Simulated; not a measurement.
A relaxation of cell and atoms of AgSnF₆ (P-1, 8 atoms in the cell) with the program.

Method: PBEsol, default PAW files made with PBE (plane waves).

The change in words: atoms on their sites; basis.ecutwfc: 420 eV → 210 eV; relax: default → cell and atoms. Reference geometry:
```xyz
8
Lattice="5.1428 0.0000 0.0000 2.5279 4.5495 0.0000 0.0826 2.6433 5.0049" Properties=species:S:1:pos:R:3 pbc="T T T"
Ag     0.0000     0.0000     0.0500
Sn     2.6127     1.3217     2.5024
F      4.3711     4.4604     3.6096
F      3.3821     2.7324     1.3953
F      5.9803     4.4864     1.3015
F      1.7730     2.7064     3.7034
F      0.9763     1.3433     1.3231
F      6.7770     5.8496     3.6818
```
Moments meant for the start (each program seeds them in its own way; μB, in the order of the atoms Ag Sn F F F F F F): 1.0 0.0 0.0 0.0 0.0 0.0 0.0 0.0.

Reference input (self-consistent single point, DFT, PBEsol, plane waves, default PAW files made with PBE): basis.ecutwfc = 420 eV; kpoints.mp_grid.grid = 2 2 2; hamiltonian.xc = pbesol; hamiltonian.pseudopotentials = {kind: paw} (the program's default PAW files); magnetization.spin_polarized = true; scf.occupations.method = fermi_dirac; scf.occupations.width = 0.02 eV. This run's input differs from it in these lines:

Input:
```diff
@@ -6,3 +6,3 @@
   atoms:
-    - { symbol: Ag, position_ang: [0.000003, 0.000001, 0.049999], spin: 1.0 }
+    - { symbol: Ag, position_ang: [0.000000, 0.000000, 0.000000], spin: 1.0 }
     - { symbol: Sn, position_ang: [2.612689, 1.321662, 2.502448] }
@@ -15,3 +15,3 @@
 basis:
-  ecutwfc: 420.0 eV
+  ecutwfc: 210.0 eV
 kpoints:
@@ -25,2 +25,4 @@
   occupations: { method: fermi_dirac, width: 0.02 eV }
+relax:
+  cell: {}
 output:
```

Log, with long lists cut:

```
   [... SCF lines of the steps left out ...]
relax step   1: F+E_penalty+E_count = -18213.26005570 eV  Δ(F+E_penalty+E_count) = +0.000e0 eV  max|allowed force component| = 1.689e0 eV/Å  Δτ_max = 0.0000 Å  P = +5.065 GPa  Ω = 117.101 Å³  (17 SCF iters, dr2 threshold 1.00e-7 eV, accepted)
relax step   2: F+E_penalty+E_count = -18218.80466300 eV  Δ(F+E_penalty+E_count) = -5.545e0 eV  max|allowed force component| = 5.909e-1 eV/Å  Δτ_max = 0.1315 Å  P = +30.843 GPa  Ω = 113.770 Å³  energy of the carried Pulay correction = +6.872e0 eV  [...]
   [... lines left out ...]
relax step 119: F+E_penalty+E_count = -18214.41060878 eV  Δ(F+E_penalty+E_count) = -5.972e-2 eV  max|allowed force component| = 2.761e-2 eV/Å  Δτ_max = 0.0019 Å  P = -0.192 GPa  Ω = 115.539 Å³  energy of the carried Pulay correction = +1.526e-1 eV  [...]
relax step 120: F+E_penalty+E_count = -18214.43319508 eV  Δ(F+E_penalty+E_count) = -2.259e-2 eV  max|allowed force component| = 2.212e-2 eV/Å  Δτ_max = 0.0061 Å  P = -0.185 GPa  Ω = 115.529 Å³  energy of the carried Pulay correction = +1.750e-1 eV  [...]
Step failed. What follows is not a result of the run: it is the report of the last solve that finished, which converged after 9 SCF iterations.
Magnetization: 1.0000 μB (38.0000 up, 37.0000 down)
Absolute magnetization: 1.0714 μB (∫|ρ↑−ρ↓|, with the PAW one-centre terms)
Spin contamination: 0.0008 ħ² per cell (⟨S²⟩ above its minimum at these occupations)
   [... lines left out ...]
Free energy (F): -18214.433195 eV
Fermi energy:    3.704469 eV
Error: variable-cell relaxation did not converge after 120 `relax_step` rows, as none of its last 14 fresh-basis SCF(s) at a relaxed cell met both thresholds with a finite energy. The last misses `relax.f_tol` and `relax.cell.stress_tol`: largest allowed force component 2.37e-2 eV/Å (`relax.f_tol` 1.00e-2 eV/Å), stress off the target on the free part of the cell 1.65e0 GPa (`relax.cell.stress_tol` 5.00e-2 GPa), F+E_penalty+E_count -18214.25706687 eV. The closest is row 65, whose structure comes with this error. Larger ratio of force or stress to its threshold at each such SCF whose figures are numbers: 69.899, 70.450, 64.409, 61.533, 53.489, 44.891, 32.373, 37.096, 35.317, 35.016, [...]
  cell:  # Å, volume = 116.3111 Å³
   [... lines left out ...]
    - [2.549287292475449, 4.538175221886481, 0.03407762868626325]
    - [0.07681920430596667, 2.677814190185595, 4.987518836678371]
  atoms:
    - { symbol: Ag, position: [7.607423280329582e-33, 5.3776427755281e-17, -3.469446951953614e-18] }
    - { symbol: Sn, position: [0.5, -5.551115123125783e-17, 0.5] }
    - { symbol: F, position: [0.5897904763054183, 0.5295189517143271, 0.7391177488951037] }
    - { symbol: F, position: [0.4102095236945825, 0.47048104828567155, 0.2608822511048964] }
    - { symbol: F, position: [0.7493331523862832, 0.8335011736367703, 0.24895945493560004] }
    - { symbol: F, position: [0.25066684761371727, 0.16649882636322844, 0.7510405450644005] }
    - { symbol: F, position: [0.10154215753253673, 0.13053937064730645, 0.27208631982499926] }
    - { symbol: F, position: [0.8984578424674641, 0.8694606293526926, 0.7279136801750008] }
```

The relaxation ended unconverged.  The full log also holds: “iter 7 did not close the SCF: its close was put off for a magnetic moment that had not settled (scf_convergence_deferred on its scf_iter line)”. The full log also holds: “iter 6 did not close the SCF: its close was put off for a magnetic moment that had not settled (scf_convergence_deferred on its scf_iter line)”.

The starting cell comes from a database of computed structures (which also holds hypothetical and non-ambient phases and stackings), without a prior relaxation at this level. Its lattice was rescaled by up to half a per cent. The cutoff lies below the one recommended for these files.

Cost on one core of a shared machine: roughly 3 min.
